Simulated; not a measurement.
Starting structure for N on the 1x1 (10-10) surface of wurtzite GaN (cut with top plane Ga + N), one in a 2x1 cell, started at the site 'top N'.

Host crystal: wurtzite GaN, with a band gap (PBE, scalar-relativistic without spin-orbit coupling).

```yaml
crystal:
  lattice:
    - [6.43695, 0.00000, 0.00000]
    - [0.00000, 5.24310, 0.00000]
    - [0.00000, 0.00000, 28.50000]
  atoms:
    - { symbol: Ga, position: [0.25000, 0.02811, 0.34683] }
    - { symbol: Ga, position: [0.75000, 0.02811, 0.34683] }
    - { symbol: N, position: [0.25000, 0.37330, 0.33765] }
    - { symbol: N, position: [0.75000, 0.37330, 0.33765] }
    - { symbol: Ga, position: [0.00000, 0.49269, 0.36591] }
    - { symbol: Ga, position: [0.50000, 0.49269, 0.36591] }
    - { symbol: N, position: [0.00000, 0.86834, 0.36879] }
    - { symbol: N, position: [0.50000, 0.86834, 0.36879] }
    - { symbol: Ga, position: [0.00000, 0.00004, 0.43656] }
    - { symbol: Ga, position: [0.50000, 0.00004, 0.43656] }
    - { symbol: N, position: [0.00000, 0.37432, 0.43473] }
    - { symbol: N, position: [0.50000, 0.37432, 0.43473] }
    - { symbol: Ga, position: [0.25000, 0.49484, 0.46645] }
    - { symbol: Ga, position: [0.75000, 0.49484, 0.46645] }
    - { symbol: N, position: [0.25000, 0.87236, 0.46737] }
    - { symbol: N, position: [0.75000, 0.87236, 0.46737] }
    - { symbol: Ga, position: [0.25000, 0.99484, 0.53355] }
    - { symbol: Ga, position: [0.75000, 0.99484, 0.53355] }
    - { symbol: N, position: [0.25000, 0.37236, 0.53263] }
    - { symbol: N, position: [0.75000, 0.37236, 0.53263] }
    - { symbol: Ga, position: [0.00000, 0.50004, 0.56344] }
    - { symbol: Ga, position: [0.50000, 0.50004, 0.56344] }
    - { symbol: N, position: [0.00000, 0.87432, 0.56527] }
    - { symbol: N, position: [0.50000, 0.87432, 0.56527] }
    - { symbol: Ga, position: [0.00000, 0.99269, 0.63409] }
    - { symbol: Ga, position: [0.50000, 0.99269, 0.63409] }
    - { symbol: N, position: [0.00000, 0.36834, 0.63121] }
    - { symbol: N, position: [0.50000, 0.36834, 0.63121] }
    - { symbol: Ga, position: [0.25000, 0.52811, 0.65317] }
    - { symbol: Ga, position: [0.75000, 0.52811, 0.65317] }
    - { symbol: N, position: [0.25000, 0.87330, 0.66235] }
    - { symbol: N, position: [0.75000, 0.87330, 0.66235] }
    - { symbol: N, position: [0.25000, 0.87330, 0.71358] }
```

Level of theory: PBE (plane waves to 420 eV, PAW).

Set-up: 33 atoms, 9.3 Å thick at the start under the adsorbate (thin: gaps and levels are the slab's own); mesh 3x4x1; 0.01 eV smearing; dipole correction on; 16 atoms held, the rest relaxed; start symmetry kept, larger cells not searched; spin-polarised, no spin-orbit, no U, no dispersion correction. Held atoms (counted from 1): 1, 2, 3, 4, 5, 6, 7, 8, 9, 10, 11, 12, 13, 14, 15, 16.

Q: Which atoms move most when this structure relaxes, how far, and what energy is gained?

A: the energy falls by 1.75 eV; the adsorbate paired with a surface N atom. The run ends with a moment of 1.1 μB a cell, a value that depends on the mesh. At the end it is bonded to Ga + N. In PBE it is, or lies within 0.03 eV of, the lowest of the starts that converged. Moves over a fifth of the largest (Å, atoms counted from 1):

```json
[
 {"atom": "Ga29", "Δx": "0.00", "Δy": "-0.57", "Δz": "0.51"},
 {"atom": "N33", "Δx": "0.00", "Δy": "-0.55", "Δz": "-0.31"},
 {"atom": "N31", "Δx": "0.00", "Δy": "0.37", "Δz": "0.20"}
]
```

Path of the relaxation:

```json
[
 {"step": "1", "E − E_final (eV)": "1.750"},
 {"step": "3", "E − E_final (eV)": "0.659"},
 {"step": "5", "E − E_final (eV)": "0.443"},
 {"step": "7", "E − E_final (eV)": "0.334"},
 {"step": "9", "E − E_final (eV)": "0.208"},
 {"step": "11", "E − E_final (eV)": "0.042"},
 {"step": "15", "E − E_final (eV)": "0.003"},
 {"step": "17", "E − E_final (eV)": "0.000"}
]
```
